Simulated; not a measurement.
C on the 1x1 (0001) surface of hexagonal WC (cut with top plane W), one in a 2x2 cell, energies for each (29.6 Å²). Energies are against an atom of graphite, without zero-point or thermal terms; each row is named by its start.

Host crystal: hexagonal WC, a metal or without a clear band gap (PBE).

These are PBE (plane waves to 420 eV, PAW) values and carry that method's errors.

Set-up: 29 atoms, 8.4 Å thick at the start under the adsorbate (thin: gaps and levels are the slab's own); mesh 6x6x1; 0.1 eV smearing; dipole correction on; 12 atoms held, the rest relaxed; each run with such symmetry as its start has; spin where the adsorbate may keep a moment, no spin-orbit, no U, no dispersion correction.

A negative adsorption energy means that the adsorbate is more stable on the surface than in its reference. Starts that drift may end in the same place. Heights count from the host atoms within 0.3 Å of the top one.

| starting site | E_ads (eV) | height (Å) | nearest host atom (Å) | bonded to | Δ work function (eV) | lateral drift (Å) | moment (μB) |
|---|---|---|---|---|---|---|---|
| top W | 3.72 | 1.95 | W 1.90 | W | 0.69 | 0.0 | 0.8 |
| over C at depth 1.4 Å | 0.28 | 1.18 | W 2.03 | 3 W | 0.52 | 0.0 | – |
| hollow W-W-W | … | 1.18 | W 2.04 | 3 W | 0.15 | 0.0 | – |
| bridge W-W (span 2.9 Å) | 0.28 | 1.18 | W 2.03 | 3 W | 0.52 | 0.8 | – |

Fill in the missing entries.


- hollow W-W-W, E_ads (eV): 0.91
